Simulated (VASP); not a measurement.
**PbF2: transverse stress against strain**

PbF2 (fluorite, Fm-3m, 17.947 Å³/atom and stress up to 0.02 GPa in the relaxed cell, cube axes along x, y and z) under a strain ε along a cube axis (axis z), the other axes held. PBE in VASP (plane waves, PAW), 600 eV, 10×10×10 Γ-centred mesh, Gaussian smearing 0.05 eV; ions are relaxed, or left where forces stay under 0.02 eV/Å, within the symmetry of each cell. Stress is positive for a compressed cell.

Here s stands for strain and y for stress xx.

| strain (%) | stress xx (GPa) |
|---|---|
| -1.50 | 0.76 |
| -1.00 | 0.49 |
| -0.50 | 0.23 |
| 0.00 | -0.02 |
| 0.50 | -0.26 |
| 1.00 | -0.50 |
| 1.50 | -0.73 |
| 3.00 | ? |

Task: Fit y against s with a straight line, and predict the withheld value at s = 3.00.

Result: Means: s 0, y -0.004. About the means, the sum of products is -3.4700 and the sum of squares of s is 7.0000; the slope is their ratio. Least squares gives y = -0.004 - 0.4957·s. Residuals (row less fit): 0.020, -0.002, -0.014, -0.016, -0.008, 0.000, 0.018; standard error 0.016 (degrees of freedom: 5). The slope gives the elastic constant C12 = 49.6 ± 0.6 GPa (± standard error of the fit, which holds the terms cut off). At the withheld row, y = -0.004 - 0.4957 × 3.0 = -1.491 GPa. The calculation gives -1.36 GPa, 0.131 GPa above the prediction (6.2 % of the range of y with the withheld value included). The row lies outside the fitted rows, so this is an extrapolation. From the scatter of the fitted rows alone, a prediction at this place has a standard error of 0.025 GPa, so the miss is 5.2 times that.

A polynomial of degree 2 through the 12 other runs of the series gives -1.36 there, so most of the miss is curvature that the fit leaves out. Spin-orbit coupling is left out, which can shift these values for the heavy elements here. PbF2 is here the β form. Rows are the converged runs of the series near zero and its far end, less any whose ions stayed unrelaxed beside relaxed ones; series whose fitted rows scatter by over a few per cent of the range, as at a crossing or softening among them, aren't shown in this form. Most that stay on the fit to the last digits aren't either.
